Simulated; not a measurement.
Some atoms of an NVE trajectory of MgO (rock salt), cell Mg32O32, with the crystal as the starting point [in the run: it stayed crystalline; mean temperature 2351 K (target 2320 K); density 3.28 g/cm³, volume +9 % from the start crystal's; mean pressure 2.4 GPa against a target of 0; under uneven stress (diagonal components 0.9 GPa apart)]; time step 1.0 fs, velocity Verlet. Level of theory: r2SCAN (plane waves, PAW). On the run's last frame a denser k-mesh moved the forces by 0.008 eV/Å rms, the static pressure by 0.03 GPa and the free energy by -7 meV/atom, which is about how far such values are converged.

```tsv
atom	mass (u)	x y z (Å)	v (Å/fs)	F (eV/Å)
O3	15.999	-0.26747 0.28125 2.21177	0.003135 -0.007341 -0.000778	-1.3389 -0.8914 0.0115
O20	15.999	-0.22772 6.95192 -0.08530	-0.005191 -0.011912 -0.011582	-0.0873 -2.4815 -0.5584
Mg23	24.305	2.01435 4.69269 2.26976	0.020583 -0.012906 -0.007023	-1.7556 -0.9804 -0.5543
Mg39	24.305	6.36490 0.09072 2.18535	-0.000269 -0.010503 -0.005557	-0.4834 -0.8252 0.0225
```

Question: Give their positions one step later.

Answer: x' = x + vΔt + FΔt²/(2m), with 1 eV/(Å·u) = 0.0096485 Å/fs².
| atom | x' y' z' (Å) |
|---|---|
| O3 | -0.26474 0.27364 2.21099 |
| O20 | -0.23294 6.93926 -0.09705 |
| Mg23 | 2.03458 4.67959 2.26262 |
| Mg39 | 6.36454 0.08005 2.17979 |
